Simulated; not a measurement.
Given:

```
CELL_PARAMETERS angstrom
      5.94822     0.00000     0.00000
      2.97411     5.15131     0.00000
      2.97411    -1.71710     2.44953
ATOMIC_POSITIONS crystal
  Ba 0.00000 0.00000 0.00000
  Zr 0.00000 0.50000 0.50000
  O  0.50000 0.00000 0.00000
  O  0.00000 0.50000 0.00000
  O  0.50000 0.50000 0.00000
```

No spin polarisation.

Level of theory: PBE (PAW; 420 eV plane waves; no spin-orbit coupling). Settings: 8×8×8 k-points, 0.05 eV Fermi–Dirac smearing.

### Question
Predict the band gap, smallest direct gap and in-plane stress.

### Answer
- Band gap = 3.17 eV
- Smallest direct gap = 3.38 eV
- Mean in-plane stress (compression positive) = +1.5 GPa

The cells carry an imposed strain or load. No phonon test of stability was made. The cell was made from BaZrO3 in the cubic perovskite structure (space group Pm-3m, No. 221) by this change: biaxial strain −0.50 %, plane normal [111], relaxed out of plane.
